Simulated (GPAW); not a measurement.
# Worked example: self-consistent single point of SnSe (Cmcm, 4 atoms in the cell) in GPAW

Method: PBEsol, LCAO dzp, GPAW PAW datasets PBEsol (made by gpaw-setup) in GPAW.

This input was run:

```python
from ase import Atoms
from gpaw import GPAW

atoms = Atoms(['Sn', 'Sn', 'Se', 'Se'],
              cell=[[2.155000, -5.852500, 0.000000],
                    [2.155000, 5.852500, 0.000000],
                    [0.000000, 0.000000, 4.318000]],
              scaled_positions=[[0.880000, 0.120000, 0.250000],
                                [0.120000, 0.880000, 0.750000],
                                [0.644000, 0.356000, 0.250000],
                                [0.356000, 0.644000, 0.750000]],
              pbc=True)

calc = GPAW(mode='lcao',
            h=0.18,
            basis='dzp',
            xc='PBEsol',
            kpts=(4, 4, 4),
            occupations={'name': 'fermi-dirac', 'width': 0.1},
            convergence={'density': 1e-05, 'energy': 1e-05},
            symmetry={'symmorphic': False, 'tolerance': 0.0005},
            maxiter=150)

atoms.calc = calc

energy = atoms.get_potential_energy()
print('Energy (eV):', round(energy, 6))
forces = atoms.get_forces()
print('Forces (eV/Ang):')
print(forces.round(5))
```

Log, with long lists cut:

```
Input parameters:
  basis: dzp
  convergence: {density: 1e-05,
                energy: 1e-05}
  h: 0.18
  kpts: [4 4 4]
  maxiter: 150
  mode: lcao
  occupations: {name: fermi-dirac,
                width: 0.1}
  symmetry: {symmorphic: False,
             tolerance: 0.0005}
  xc: PBEsol

species:
  Sn:
    name: Tin
    Z: 50.0
    valence: 14
    core: 36
    charge: 0.0
    file: Sn.PBEsol.gz

    # LCAO basis set for Sn:
    #   Name: dzp
    #   File: Sn.dzp.basis.gz
    #   Number of radial functions: 7
    #   Number of spherical harmonics: 23
    #     l=0, rc=7.1250 Bohr: 5s-sz confined orbital
    #     l=1, rc=9.5469 Bohr: 5p-sz confined orbital
    #     l=2, rc=4.0625 Bohr: 4d-sz confined orbital
    #     l=0, rc=4.1250 Bohr: 5s-dz split-valence wave
    #     l=1, rc=5.6719 Bohr: 5p-dz split-valence wave
    #     l=2, rc=2.5938 Bohr: 4d-dz split-valence wave
    #     l=2, rc=9.5469 Bohr: d-type Gaussian polarization
    #   Number of RI-basis functions 0

  Se:
    name: Selenium
    Z: 34.0
    valence: 6
    core: 28
    charge: 0.0
    file: Se.PBEsol.gz

    # LCAO basis set for Se:
    #   Name: dzp
    #   File: Se.dzp.basis.gz
    #   Number of radial functions: 5
    #   Number of spherical harmonics: 13
    #     l=0, rc=5.7344 Bohr: 4s-sz confined orbital
    #     l=1, rc=7.2656 Bohr: 4p-sz confined orbital
    #     l=0, rc=3.1875 Bohr: 4s-dz split-valence wave
    #     l=1, rc=4.2188 Bohr: 4p-dz split-valence wave
    #     l=2, rc=7.2656 Bohr: d-type Gaussian polarization
    #   Number of RI-basis functions 0

Reference energy: -467988.469901  # eV

Spin-paired calculation

Convergence criteria:
 Maximum [total energy] change in last 3 cyles: 1e-05 eV / valence electron
 Maximum integral of absolute [dens]ity change: 1e-05 electrons / valence electron
 Maximum integral of absolute [eigenst]ate change: 4e-08 eV^2 / valence electron
 Maximum number of scf [iter]ations: 150

Symmetries present (total): 8
Symmetries with fractional translations: 4
64 k-points: 4 x 4 x 4 Monkhorst-Pack grid
12 k-points in the irreducible part of the Brillouin zone
       k-points in crystal coordinates                weights
   0:     0.12500000   -0.12500000    0.12500000          4/64
   1:     0.12500000   -0.12500000    0.37500000          4/64
   2:     0.12500000    0.12500000    0.12500000          4/64
   [... 7 lines left out ...]
          ...
  11:     0.37500000    0.37500000    0.37500000          4/64

Wave functions: LCAO
  Diagonalizer: Serial LAPACK
  Atomic Correction: dense with blas
  Data-type: complex

Occupation numbers: Fermi-Dirac:
  width: 0.1000  # eV

Eigensolver
   LCAO using direct dense diagonalizer

Densities:
  Coarse grid: 24*24*24 grid
  Fine grid: 48*48*48 grid
  Total Charge: 0.000000

Density mixing:
  Method: separate
  Backend: pulay
  Linear mixing parameter: 0.05
  old densities: 5
  Damping of long wavelength oscillations: 50

Hamiltonian:
  XC and Coulomb potentials evaluated on a 48*48*48 grid
  Interpolation: tri-quintic (5. degree polynomial)
  Poisson solver: FastPoissonSolver using
    Stencil: 8*3+1=25 point O(h^6) finite-difference Laplacian
    FFT axes: [np.int64(0), np.int64(1), np.int64(2)]
    FST axes: []

XC parameters: PBEsol with 2 nearest neighbor stencil

Number of atoms: 4
Number of atomic orbitals: 72
Number of bands in calculation: 26
Number of valence electrons: 40
Bands to converge: occupied

Density initialized from atomic densities

             Sn

           Se

         Se

       Sn

Atomic positions and initial magnetic moments

Positions:
   0 Sn     2.155000   -4.447900    1.079500    ( 0.0000,  0.0000,  0.0000)
   1 Sn     2.155000    4.447900    3.238500    ( 0.0000,  0.0000,  0.0000)
   2 Se     2.155000   -1.685520    1.079500    ( 0.0000,  0.0000,  0.0000)
   3 Se     2.155000    1.685520    3.238500    ( 0.0000,  0.0000,  0.0000)

Unit cell:
           periodic     x           y           z      points  spacing
  1. axis:    yes    2.155000   -5.852500    0.000000    24     0.1685
  2. axis:    yes    2.155000    5.852500    0.000000    24     0.1685
  3. axis:    yes    0.000000    0.000000    4.318000    24     0.1799

  Lengths:   6.236648   6.236648   4.318000
  Angles:   90.000000  90.000000 139.570698

Effective grid spacing dv^(1/3) = 0.1990

     iter     time        total  log10-change:
                         energy   eigst   dens
iter:   1 --:--:--   -17.256864        c
iter:   2 --:--:--   -17.215802        c -1.46
iter:   3 --:--:--   -17.058686        c -1.49
iter:   4 --:--:--   -17.044929        c -1.85
iter:   5 --:--:--   -17.035177        c -2.10
iter:   6 --:--:--   -17.033762        c -2.48
iter:   7 --:--:--   -17.033329        c -2.82
iter:   8 --:--:--   -17.033086        c -3.10
iter:   9 --:--:--   -17.033087c       c -3.86
iter:  10 --:--:--   -17.033081c       c -3.90
iter:  11 --:--:--   -17.033080c       c -4.35
iter:  12 --:--:--   -17.033080c       c -4.38
iter:  13 --:--:--   -17.033080c       c -4.87
iter:  14 --:--:--   -17.033080c       c -4.99
iter:  15 --:--:--   -17.033080c       c -5.05c

Converged after 15 iterations.

Dipole moment: (0.532976, 0.000000, 0.820866) |e|*Ang

Energy contributions relative to reference atoms: (reference = -467988.469901)

Kinetic:        +22.426579
Potential:      -23.527472
External:        +0.000000
XC:             -16.339150
Entropy (-ST):   -0.004709
Local:           +0.409318
SIC:             +0.000000
--------------------------
Free energy:    -17.035434
Extrapolated:   -17.033080

Showing only first 2 kpts
 Kpt  Band  Eigenvalues  Occupancy
  0    18      4.11805    2.00000
  0    19      4.94426    1.99953
  0    20      8.66475    0.00000
  0    21      8.97251    0.00000

  1    18      4.60047    1.99999
  1    19      5.21721    1.99289
  1    20      6.70294    0.00020
  1    21      7.23244    0.00000

Fermi level: 5.78074

Gap: 0.744 eV
Transition (v -> c):
  (s=0, k=5, n=19, [0.38, -0.38, 0.38]) -> (s=0, k=5, n=20, [0.38, -0.38, 0.38])
No difference between direct/indirect transitions
Energy (eV): -17.03308

Forces in eV/Ang:
  0 Sn    0.00000    0.19454   -0.00000
  1 Sn    0.00000   -0.19454   -0.00000
  2 Se    0.00000    0.04455    0.00000
  3 Se    0.00000   -0.04455   -0.00000
```

The run converged in 15 iterations.

The starting cell comes from a database of published, mostly measured structures (it also holds non-ambient and calculated ones), without a prior relaxation at this level. Values carry the incompleteness of an atom-centred basis.

Cost on one core of a shared machine: roughly 80 s.
